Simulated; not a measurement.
Substrate model: Si(111) 1x1 surface, 6 top atoms, 3 bilayers, bottom bilayer H-capped and fixed, every top atom capped by H; cell 11.5 x 6.6 Å; two neighbouring H replaced by OH; about 9 Å thick over its heavy atoms, 18 atoms held. Calculation: PBE-D3(BJ) (plane waves to 420 eV, PAW). Sampling: 1x2x1 k points. The slab states were run without spin polarisation. No Hubbard U. A thicker slab, a larger cell or a denser mesh can move such energies by a tenth of an eV or more. All energies are electronic energies at 0 K, without vibrations. Relaxed states are local minima reached from one prepared geometry each.

End state of this step: the surface fragment of TiCl4 exchanges a second ligand with a neighbouring O-H group. Atoms near the product:

| atom | x (Å) | y (Å) | z (Å) |
|---|---|---|---|
| H(14) | 0.029 | 6.755 | 11.042 |
| H(45) | -1.942 | 3.291 | 11.069 |
| O(48) | 2.418 | 3.259 | 11.109 |
| H(49) | 1.204 | 4.846 | 13.420 |
| Ti(a0) | 3.860 | 3.287 | 12.180 |
| Cl(a2) | 4.066 | 1.440 | 13.347 |
| Cl(a3) | -0.069 | 4.668 | 13.206 |
| Cl(a4) | 3.567 | 4.915 | 13.663 |

Problem. What energy does it take to move HCl into the gas, one a cell, with the surface relaxed behind it, and what are its closest contacts before it leaves?

Solution. 0.26 eV. Its closest contact to the surface is H(49) to Cl(a4) at 2.38 Å; this is a nearly linear Cl-H···Cl hydrogen bond to a chlorine on Ti. No covalent bond holds the molecule to the surface.
